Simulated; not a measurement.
Start from Na₂S in the anti-fluorite structure (space group Fm-3m, No. 225).

```
CELL_PARAMETERS angstrom
      0.00000     3.28397     3.28397
      3.28397     0.00000     3.28397
      3.28397     3.28397     0.00000
ATOMIC_POSITIONS crystal
  Na 0.25000 0.25000 0.25000
  Na 0.75000 0.75000 0.75000
  S  0.00000 0.00000 0.00000
```

Cartesian axes are those of the cell as printed.

Calculations: Kohn–Sham DFT with the PBE functional, run with PAW and 420 eV plane waves, scalar-relativistic without spin-orbit coupling.

Before the change:

* **Band gap**: 2.45 eV
* **Electron mass**: 0.29 mₑ (at Γ)

Now apply this change: a pure shear with ε_xy = ε_yx = 0.0086, atoms relaxed at fixed cell.

Task: What does the calculation give for the band gap after the change?

Result: The band gap drops by 0.02 eV, from 2.45 eV to 2.43 eV.

Task: What does the calculation give for the electron mass after the change?

Result: The electron mass is still 0.29 mₑ (at Γ).

Task: How does this affect the energy relative to the base?

Result: The energy rises by 0.4 meV/atom.

The cells carry an imposed strain or load. Masses are band curvatures over ±0.01 Å⁻¹ around the edge. No phonon test of stability was made.
